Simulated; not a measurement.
A structure of Sc-slab on MoS2 (a run towards one local minimum of the spacing) (MoS2 trigonal-prismatic (1H); the planes next to the gap being S below and Sc above; layers strained to one cell) off equilibrium:

```yaml
crystal:
  lattice:
    - [3.15398, 0.00000, 0.00000]
    - [-1.57699, 2.73143, 0.00000]
    - [0.00000, 0.00000, 31.67000]
  atoms:
    - { symbol: S, position: [0.66667, 0.33333, 0.28418] }
    - { symbol: Mo, position: [0.33333, 0.66667, 0.33344] }
    - { symbol: S, position: [0.66667, 0.33333, 0.38270] }
    - { symbol: Sc, position: [0.33333, 0.66667, 0.47427] }
    - { symbol: Sc, position: [0.00000, 0.00000, 0.55478] }
    - { symbol: Sc, position: [0.33333, 0.66667, 0.63530] }
    - { symbol: Sc, position: [0.00000, 0.00000, 0.71582] }
```

These are PBE (plane waves to 420 eV, PAW) values and carry that method's errors. No spin–orbit coupling; the runs are not spin-polarised. Its k-point mesh 15×15×1, Fermi–Dirac width 0.05 eV. A dipole correction is on.

**Question.** What forces act on the atoms (eV/Å, in the order given)?

**Answer.** 
```json
[
 {"atom": "S1", "Fx": "0.000", "Fy": "0.000", "Fz": "-0.346"},
 {"atom": "Mo2", "Fx": "0.000", "Fy": "0.000", "Fz": "-0.340"},
 {"atom": "S3", "Fx": "0.000", "Fy": "0.000", "Fz": "1.177"},
 {"atom": "Sc4", "Fx": "0.000", "Fy": "0.000", "Fz": "-0.525"},
 {"atom": "Sc5", "Fx": "0.000", "Fy": "0.000", "Fz": "-0.301"},
 {"atom": "Sc6", "Fx": "0.000", "Fy": "0.000", "Fz": "0.152"},
 {"atom": "Sc7", "Fx": "0.000", "Fy": "0.000", "Fz": "0.182"}
]
```
